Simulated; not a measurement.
(AlAs)7/(CuI)7 zinc blende (110) superlattice on AlAs, space group Pmm2.

The geometry comes from a PBE relaxation.

```yaml
crystal:
  lattice:
    - [4.05122, 0.00000, 0.00000]
    - [0.00000, 5.72716, 0.00000]
    - [0.00000, 0.00000, 30.11051]
  atoms:
    - { symbol: Al, position: [0.00000, 0.01111, 0.00760] }
    - { symbol: As, position: [0.50000, 0.24501, 0.00002] }
    - { symbol: Al, position: [0.50000, 0.48087, 0.06847] }
    - { symbol: As, position: [0.00000, 0.73051, 0.06944] }
    - { symbol: Al, position: [0.00000, 0.98359, 0.13661] }
    - { symbol: As, position: [0.50000, 0.23369, 0.13634] }
    - { symbol: Al, position: [0.50000, 0.48266, 0.20371] }
    - { symbol: As, position: [0.00000, 0.73269, 0.20371] }
    - { symbol: Al, position: [0.00000, 0.98359, 0.27081] }
    - { symbol: As, position: [0.50000, 0.23369, 0.27107] }
    - { symbol: Al, position: [0.50000, 0.48087, 0.33895] }
    - { symbol: As, position: [0.00000, 0.73051, 0.33798] }
    - { symbol: Al, position: [0.00000, 0.01111, 0.39981] }
    - { symbol: As, position: [0.50000, 0.24501, 0.40740] }
    - { symbol: Cu, position: [0.50000, 0.47313, 0.47160] }
    - { symbol: I, position: [0.00000, 0.76615, 0.47950] }
    - { symbol: Cu, position: [0.00000, 0.00671, 0.55345] }
    - { symbol: I, position: [0.50000, 0.28388, 0.55263] }
    - { symbol: Cu, position: [0.50000, 0.50258, 0.62816] }
    - { symbol: I, position: [0.00000, 0.78180, 0.62846] }
    - { symbol: Cu, position: [0.00000, 0.00417, 0.70371] }
    - { symbol: I, position: [0.50000, 0.28244, 0.70371] }
    - { symbol: Cu, position: [0.50000, 0.50258, 0.77926] }
    - { symbol: I, position: [0.00000, 0.78180, 0.77896] }
    - { symbol: Cu, position: [0.00000, 0.00671, 0.85397] }
    - { symbol: I, position: [0.50000, 0.28388, 0.85478] }
    - { symbol: Cu, position: [0.50000, 0.47313, 0.93582] }
    - { symbol: I, position: [0.00000, 0.76615, 0.92792] }
```

Calculation: PBE with spin-orbit coupling (plane waves to 420 eV, PAW). PBE gaps are too small against experiment. Its k-point mesh 6×4×1, Fermi–Dirac width 0.01 eV.

Task: List the levels next to the gap at Γ of this cell's own (folded) zone, from the top of the valence band (the table ends after a fixed count of bands, which can cut a degenerate set).

Result: 
```csv
band,E − E_v (eV)
v8,-0.389
v7,-0.389
v6,-0.223
v5,-0.223
v4,-0.176
v3,-0.176
v2,0.000
v1,0.000
c1,0.996
c2,0.996
c3,1.038
c4,1.038
c5,1.424
c6,1.424
c7,1.627
c8,1.627
```
